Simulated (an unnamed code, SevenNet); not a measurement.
# InBi (P4/nmm, No. 129, 4 atoms in the cell; start mp-23313): properties by level of theory

| level (code) | lattice constant a (Å) | c axis length (Å) |
|---|---|---|
| SevenNet-0 | 4.664 | 5.712 |
| SevenNet-l3i5 | 4.956 | 5.116 |
| PBE0 (unnamed code) | 4.923 | 5.025 |

Caveats: the cell has another shape than the first-principles one, perhaps another minimum in the same group (SevenNet-0); the relaxation could not lower the start's symmetry, so the cell can be a saddle point above a distorted one (SevenNet-0, SevenNet-l3i5, PBE0). The unnamed code's density-functional and Hartree–Fock values are scalar-relativistic unless marked +SOC, with PAW data made under PBE.

Computed values are for the static lattice.

A start named mp-… is a Materials Project structure, which need not be a measured phase.

The unnamed code is a first-principles code.
